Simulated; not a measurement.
The starting structures come from a database of crystals and need not be the phases stable at ambient conditions.

Input:

```xyz
12
Lattice="3.3880 0.0000 0.0000 0.0000 5.6327 0.0000 0.0000 0.0000 6.5892" Properties=species:S:1:pos:R:3 pbc="T T T"
Zr     2.5410     4.2332     0.7144
Zr     0.8470     1.3995     5.8748
Zr     0.8470     4.2159     4.0090
Zr     2.5410     1.4169     2.5802
O      0.8470     5.5089     2.2453
O      2.5410     0.1238     4.3439
O      2.5410     2.9402     5.5400
O      0.8470     2.6926     1.0493
O      0.8470     4.8483     6.0851
O      2.5410     0.7844     0.5041
O      2.5410     3.6008     2.7905
O      0.8470     2.0320     3.7987
```

Space group of this cell: Pnma. The cell is taken as given; by r2SCAN its mean pressure is -9.0 GPa.

All values below come from r2SCAN (plane waves, PAW).

The current runs along the normal of the first two printed vectors; no spin-orbit coupling. Scaled by the factor s: all lengths (ions clamped). Meshes 10×6×6 and 10×6 across the current in all rows.

```
s     mean pressure (GPa)  slowest mid-gap decay constant κ (1/Å)
----  -------------------  --------------------------------------
0.98                  7.7                                   0.448
1.00                 -9.0                                   0.431
1.02                -21.6                                       ?
```

Question: Take the slope of the slowest mid-gap decay constant κ against ln s from the two given rows, extrapolate to s = 1.02, and say what the run there gives.

Answer: Slope = (0.448 − 0.431) / ln 0.98 = -0.841 1/Å. The line gives 0.431 + (-0.841) × ln 1.02 = 0.414 1/Å. The run gives 0.414 1/Å, as the line does.
